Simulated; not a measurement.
**Parameter sweep on AlN (P6_3mc, 12 atoms in the cell)**

```xyz
12
Lattice="3.0925 0.0000 0.0000 -1.5462 2.6782 0.0000 0.0000 0.0000 15.1746" Properties=species:S:1:pos:R:3 pbc="T T T"
Al     0.0000     0.0000     0.0000
Al     0.0000     0.0000     7.5873
Al     1.5462     0.8927    12.6443
Al     0.0000     1.7854     5.0569
Al     1.5462     0.8927     2.5266
Al     0.0000     1.7854    10.1139
N      0.0000     0.0000    13.2717
N      0.0000     0.0000     5.6844
N      1.5462     0.8927    10.7414
N      0.0000     1.7854     3.1540
N      1.5462     0.8927     0.6297
N      0.0000     1.7854     8.2171
```

Base run A: the program with PBE, PAW files, self-consistent single point.

Its settings: kpoints.mp_grid.grid = 12 12 3; hamiltonian.xc = pbe; hamiltonian.pseudopotentials = {kind: paw} (the program's default PAW files); scf.occupations.method = cold; scf.occupations.width = 0.0037 Ry.

The starting cell was generated: these elements placed on a structure prototype, without a prior relaxation; it need not be a known phase or ordering of this composition. Its lattice was rescaled by a random factor within 2.5 % of one. In the base run, with a pressure of about 4 GPa the cell is away from its equilibrium volume at this level. The program's pressure includes its estimate of the finite-basis (Pulay) stress.

Total energies depend on the potentials, the functional and any Hubbard or dispersion term, so they are compared only between runs that share all of them.

Run A gave: pressure (GPa) 3.56; largest force (eV/Å) 0.166; gap on the mesh (eV) 3.836.

Runs:
- B: hamiltonian.xc: pbe → lda [LDA (PW92)]
- C: hamiltonian.xc: pbe → pbesol [PBEsol]
- D: hamiltonian.xc: pbe → rpbe [RPBE]
- E: hamiltonian.xc: pbe → revpbe [revPBE]
- F: hamiltonian.xc: pbe → blyp [BLYP]
- G: hamiltonian.xc: pbe → r2scan [r2SCAN]

Problem. What does run F change against A?

Solution. The pressure goes from 3.56 to 6.42 GPa, the largest force goes from 0.166 to 0.157 eV/Å and the gap on the mesh goes from 3.836 to 4.177 eV.

Problem. What does run C change against A?

Solution. The pressure goes from 3.56 to 0.13 GPa, the largest force stays at 0.166 eV/Å and the gap on the mesh goes from 3.836 to 3.709 eV.

Problem. What does run B change against A?

Solution. The pressure goes from 3.56 to -4.75 GPa, the largest force goes from 0.166 to 0.158 eV/Å and the gap on the mesh goes from 3.836 to 3.748 eV.

```json
[
 {"run": "A", "pressure (GPa)": "3.56", "largest force (eV/Å)": "0.166", "gap on the mesh (eV)": "3.836"},
 {"run": "B", "pressure (GPa)": "-4.75", "largest force (eV/Å)": "0.158", "gap on the mesh (eV)": "3.748"},
 {"run": "C", "pressure (GPa)": "0.13", "largest force (eV/Å)": "0.166", "gap on the mesh (eV)": "3.709"},
 {"run": "D", "pressure (GPa)": "7.20", "largest force (eV/Å)": "0.171", "gap on the mesh (eV)": "3.881"},
 {"run": "E", "pressure (GPa)": "6.33", "largest force (eV/Å)": "0.170", "gap on the mesh (eV)": "3.867"},
 {"run": "F", "pressure (GPa)": "6.42", "largest force (eV/Å)": "0.157", "gap on the mesh (eV)": "4.177"},
 {"run": "G", "pressure (GPa)": "-1.00", "largest force (eV/Å)": "0.170", "gap on the mesh (eV)": "4.447"}
]
```

Keys are those of the program.
